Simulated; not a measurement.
Surface energy of the (310) surface of beta tin in its 1x1 cell, outermost plane spacing 0.94 Å in the ideal cut, worked from total energies, which count from the potentials' own zero.

Calculation: r2SCAN, at the PBE geometry (plane waves to 500 eV, PAW).

Model: 12-atom slab, 10.3 Å thick at the start (thin: gaps and levels are the slab's own), 12x4x1 mesh, Fermi-Dirac 0.1 eV, dipole correction, single point; on the structure that PBE left under its start's symmetry; no spin, no spin-orbit, no U.

```json
[
 {"quantity": "slab, Sn12", "value": "-72460.3672 eV"},
 {"quantity": "bulk cell, Sn2, on the slab's in-plane mesh", "value": "-12077.0264 eV"},
 {"quantity": "area of one face", "value": "30.275 Å²"}
]
```

Question: What surface energy follows, as the mean over the slab's two faces?

Answer: the slab holds N = 6 bulk cells, so E(slab) − N·E(bulk) = 1.791 eV. Divided by 2A = 60.55 Å² this is 29.6 meV/Å², and with 1 eV/Å² = 16.02 J/m², γ = 0.47 J/m².
